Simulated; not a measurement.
# Mn$_{2}$Ge (space group P6_3/mmc, No. 194; ferromagnetic; a cell from a computed database, its experimental status unchecked)

```xyz
6
Lattice="4.1096 0.0000 0.0000 -2.0548 3.5590 0.0000 0.0000 0.0000 4.9748" Properties=species:S:1:pos:R:3 pbc="T T T"
Mn     0.0000     0.0000     2.4874
Mn     0.0000     0.0000     0.0000
Mn     2.0548     1.1863     1.2437
Mn     0.0000     2.3727     3.7311
Ge     2.0548     1.1863     3.7311
Ge     0.0000     2.3727     1.2437
```

Method: Kohn–Sham DFT with the PBEsol functional, run with PAW and 420 eV plane waves, no SOC. Γ-centred 13×13×10 mesh, Fermi–Dirac width 0.05 eV.

The volume per atom is 12.13 Å³ and the density is 8.33 g/cm³. The band gap comes out as zero and the magnetic state is ferromagnetic. The total energy comes out as -3997.056 eV/atom (σ→0; compares only within this code and set-up).

The magnetic state is the one reached from the starting moments; the real material's order can differ, and small cells can't hold many antiferromagnetic ones. Stability against distortions was not tested.
